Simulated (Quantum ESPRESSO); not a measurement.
# A self-consistent single point of SrLaCoO4 (I4mm, 7 atoms in the cell) with Quantum ESPRESSO

Method of the run: PBEsol, PseudoDojo standard norm-conserving (PBESOL) pseudopotentials (plane waves; Quantum ESPRESSO).

Input as run:

```fortran
&control
  calculation = 'scf',
  outdir = './work',
  pseudo_dir = './',
  verbosity = 'high',
  tprnfor = .true.,
  tstress = .true.,
/
&system
  ibrav = 0,
  celldm(1) = 12.974665564,
  nat = 7,
  ntyp = 4,
  ecutwfc = 110,
  occupations = 'smearing',
  smearing = 'fd',
  degauss = 0.00147,
  nspin = 2,
  starting_magnetization(3) = 0.176,
/
&electrons
  conv_thr = 1e-10,
  mixing_beta = 0.5,
/
ATOMIC_SPECIES
Sr    87.6200  Sr.upf
La   138.9055  La.upf
Co    58.9332  Co.upf
O     15.9990  O.upf
ATOMIC_POSITIONS angstrom
Sr    0.000000000    0.000000000    8.082899029
La    0.000000000    0.000000000    4.518292923
Co    0.000000000    0.000000000    0.036292522
O     0.000000000    1.928815000    6.228830035
O     1.928815000    0.000000000    6.228830035
O     0.000000000    0.000000000   10.540835258
O     0.000000000    0.000000000    2.169360275
K_POINTS automatic
5 5 5  0 0 0
CELL_PARAMETERS alat
  -0.280926863     0.280926863     0.917692865
   0.280926863    -0.280926863     0.917692865
   0.280926863     0.280926863    -0.917692865
```

Output (repeated stretches shortened):

```
     Message from routine setup:
     using ibrav=0 with symmetry is DISCOURAGED, use correct ibrav instead
     G-vector sticks info
     --------------------
     sticks:   dense  smooth     PW     G-vecs:    dense   smooth      PW
     Sum        4309    4309   1229                98707    98707   14967

     bravais-lattice index     =            0
     lattice parameter (alat)  =      12.9747  a.u.
     unit-cell volume          =     632.7504 (a.u.)^3
     number of atoms/cell      =            7
     number of atomic types    =            4
     number of electrons       =        62.00
     number of Kohn-Sham states=           37
     kinetic-energy cutoff     =     110.0000  Ry
     charge density cutoff     =     440.0000  Ry
     scf convergence threshold =      1.0E-10
     mixing beta               =       0.5000
     number of iterations used =            8  plain     mixing
     Exchange-correlation= PBESOL
                           (   1   4  10   8   0   0   0)

     crystal axes: (cart. coord. in units of alat)
               a(1) = (  -0.280927   0.280927   0.917693 )
               a(2) = (   0.280927  -0.280927   0.917693 )
               a(3) = (   0.280927   0.280927  -0.917693 )

     reciprocal axes: (cart. coord. in units 2 pi/alat)
               b(1) = (  0.000000  1.779823  0.544845 )
               b(2) = (  1.779823  0.000000  0.544845 )
               b(3) = (  1.779823  1.779823  0.000000 )

     ./Sr.upf
     Pseudo is Norm-conserving + core correction, Zval = 10.0
     Using radial grid of 1834 points,  6 beta functions with:

     ./La.upf
     Pseudo is Norm-conserving + core correction, Zval = 11.0
     Using radial grid of 1812 points,  8 beta functions with:

     ./Co.upf
     Pseudo is Norm-conserving + core correction, Zval = 17.0
     Using radial grid of 1388 points,  6 beta functions with:

     ./O.upf
     Pseudo is Norm-conserving + core correction, Zval =  6.0
   [... lines left out ...]
         7        O      tau(   7) = (   0.0000000   0.0000000   0.3159617  )

   Crystallographic axes

     site n.     atom                  positions (cryst. coord.)
         1        Sr     tau(   1) = (  0.6414200  0.6414200  0.0000000  )
         2        La     tau(   2) = (  0.3585500  0.3585500  0.0000000  )
         3        Co     tau(   3) = (  0.0028800  0.0028800  0.0000000  )
         4        O      tau(   4) = (  0.9942900  0.4942900  0.5000000  )
         5        O      tau(   5) = (  0.4942900  0.9942900  0.5000000  )
         6        O      tau(   6) = (  0.8364700  0.8364700  0.0000000  )
         7        O      tau(   7) = (  0.1721500  0.1721500  0.0000000  )

     number of k points=    18  Fermi-Dirac smearing, width (Ry)=  0.0015
                       cart. coord. in units 2pi/alat
        k(    1) = (   0.0000000   0.0000000   0.0000000), wk =   0.0080000
        k(    2) = (   0.3559645   0.3559645   0.0000000), wk =   0.0320000
        k(    3) = (   0.7119291   0.7119291   0.0000000), wk =   0.0320000
   [... 15 lines left out ...]

     Dense  grid:    98707 G-vectors     FFT dimensions: (  90,  90,  90)

     Initial potential from superposition of free atoms

     starting charge      61.9838, renormalised to      62.0000
     Self-consistent Calculation

     iteration #  1     ecut=   110.00 Ry     beta= 0.50
     Davidson diagonalization with overlap

---- Real-time Memory Report at c_bands before calling an iterative solver
           421 MiB given to the printing process from OS
           410 MiB allocation reported by mallinfo(arena+hblkhd)
------------------
     ethr =  1.00E-02,  avg # of iterations =  3.5

     total energy              =    -575.92430458 Ry
     estimated scf accuracy    <       1.88362892 Ry

     total magnetization       =     3.04 Bohr mag/cell
     absolute magnetization    =     3.04 Bohr mag/cell

     iteration #  2     ecut=   110.00 Ry     beta= 0.50
     Davidson diagonalization with overlap

---- Real-time Memory Report at c_bands before calling an iterative solver
           591 MiB given to the printing process from OS
           471 MiB allocation reported by mallinfo(arena+hblkhd)
------------------
     ethr =  3.04E-03,  avg # of iterations =  2.9

     total energy              =    -575.53570596 Ry
   [... lines left out ...]

     total energy              =    -576.77124494 Ry
     estimated scf accuracy    <          2.9E-10 Ry

     total magnetization       =     2.40 Bohr mag/cell
     absolute magnetization    =     2.45 Bohr mag/cell

     iteration # 18     ecut=   110.00 Ry     beta= 0.50
     Davidson diagonalization with overlap

---- Real-time Memory Report at c_bands before calling an iterative solver
           640 MiB given to the printing process from OS
           519 MiB allocation reported by mallinfo(arena+hblkhd)
------------------
     ethr =  4.69E-13,  avg # of iterations =  4.9

     Magnetic moment per site  (integrated on atomic sphere of radius R)
     atom   1 (R=0.148)  charge=  7.0373  magn=  0.0015
     atom   2 (R=0.141)  charge=  6.0889  magn=  0.0053
     atom   3 (R=0.116)  charge= 14.1023  magn=  1.9099
     atom   4 (R=0.116)  charge=  5.3084  magn=  0.1297
     atom   5 (R=0.116)  charge=  5.3084  magn=  0.1297
     atom   6 (R=0.116)  charge=  5.2263  magn=  0.0320
     atom   7 (R=0.116)  charge=  5.2301  magn=  0.0440
     End of self-consistent calculation

 ------ SPIN UP ------------

          k = 0.0000 0.0000 0.0000 ( 12351 PWs)   bands (ev):

   -85.1227 -48.6776 -48.6776 -48.3885 -22.0700 -19.9719  -7.8608  -6.3077
    -5.9981  -5.6556  -4.0635  -4.0635  -3.6617  -3.5127  -3.5127  -2.5809
     6.2472   6.2472   6.7279   7.0457   7.7352   8.1438   8.1438   8.3004
     8.8754   8.8754   9.2466   9.6487   9.6487   9.7399   9.7546   9.7546
    10.3089  13.7592  14.6172  15.0186  15.1370

     occupation numbers
     1.0000   1.0000   1.0000   1.0000   1.0000   1.0000   1.0000   1.0000
     1.0000   1.0000   1.0000   1.0000   1.0000   1.0000   1.0000   1.0000
     1.0000   1.0000   1.0000   1.0000   1.0000   1.0000   1.0000   1.0000
     1.0000   1.0000   1.0000   1.0000   1.0000   1.0000   1.0000   1.0000
     1.0000   0.0000   0.0000   0.0000   0.0000

          k = 0.3560 0.3560 0.0000 ( 12321 PWs)   bands (ev):

   -85.1227 -48.6780 -48.6780 -48.3884 -22.0524 -19.9271  -7.5985  -6.5804
    -6.2255  -5.9295  -4.1547  -3.8702  -3.6880  -3.4708  -3.1213  -2.6854
     5.3831   5.8162   6.3467   6.8366   7.2425   7.2425   8.1833   8.4785
     8.6900   8.9062   9.3711   9.5358   9.5522   9.6641   9.9752  10.9796
    11.2291  14.2750  14.8281  14.9747  15.0644

     occupation numbers
     1.0000   1.0000   1.0000   1.0000   1.0000   1.0000   1.0000   1.0000
     1.0000   1.0000   1.0000   1.0000   1.0000   1.0000   1.0000   1.0000
     1.0000   1.0000   1.0000   1.0000   1.0000   1.0000   1.0000   1.0000
     1.0000   1.0000   1.0000   1.0000   1.0000   1.0000   1.0000   1.0000
     1.0000   0.0000   0.0000   0.0000   0.0000

   [... 16 blocks of this kind left out ...]

 ------ SPIN DOWN ----------

          k = 0.0000 0.0000 0.0000 ( 12351 PWs)   bands (ev):

   -83.0825 -46.5191 -46.5191 -46.2530 -22.0682 -19.9657  -7.6666  -6.0332
    -5.9316  -5.5909  -4.0627  -4.0627  -3.6382  -3.5071  -3.5071  -2.5176
     6.4255   6.4255   6.9916   7.6060   8.0374   8.6552   8.6552   9.2155
     9.2155   9.7897   9.7897   9.9171  10.1872  10.7773  10.7773  11.5673
    12.2641  13.7901  14.6424  14.9549  15.0455

     occupation numbers
   [... lines left out ...]
     the Fermi energy is    11.5053 ev
!    total energy              =    -576.77124494 Ry
   [... lines left out ...]
     one-electron contribution =    -297.21233289 Ry
     hartree contribution      =     186.54702374 Ry
     xc contribution           =    -121.99687146 Ry
     ewald contribution        =    -344.10853287 Ry

     total magnetization       =     2.40 Bohr mag/cell
     absolute magnetization    =     2.45 Bohr mag/cell

     convergence has been achieved in  18 iterations

     Forces acting on atoms (cartesian axes, Ry/au):

     atom    1 type  1   force =     0.00000000    0.00000000   -0.00415778
     atom    2 type  2   force =     0.00000000    0.00000000    0.00772054
     atom    3 type  3   force =     0.00000000    0.00000000   -0.01206697
     atom    4 type  4   force =     0.00000000    0.00000000    0.00476834
     atom    5 type  4   force =     0.00000000    0.00000000    0.00476834
     atom    6 type  4   force =     0.00000000    0.00000000    0.00036379
     atom    7 type  4   force =    -0.00000000   -0.00000000   -0.00139625

     Total force =     0.016434     Total SCF correction =     0.000012

          total   stress  (Ry/bohr**3)                   (kbar)     P=      -82.40
  -0.00061339   0.00000000  -0.00000000          -90.23        0.00       -0.00
   0.00000000  -0.00061339   0.00000000            0.00      -90.23        0.00
   0.00000000   0.00000000  -0.00045362            0.00        0.00      -66.73

   JOB DONE.
```

The run converged in 18 iterations.

The starting cell comes from a database of computed structures (which also holds hypothetical and non-ambient phases and stackings), without a prior relaxation at this level. Sr and La sit in separate layers here, an idealised order: in the real material they share one site at random (I4/mmm). With one magnetic atom in the cell only a parallel order is possible. Only one starting moment was tried, so another spin state of Co may lie lower. With a pressure of about -8 GPa the cell is away from its equilibrium volume at this level.

Cost on one core of a shared machine: roughly 9 min.
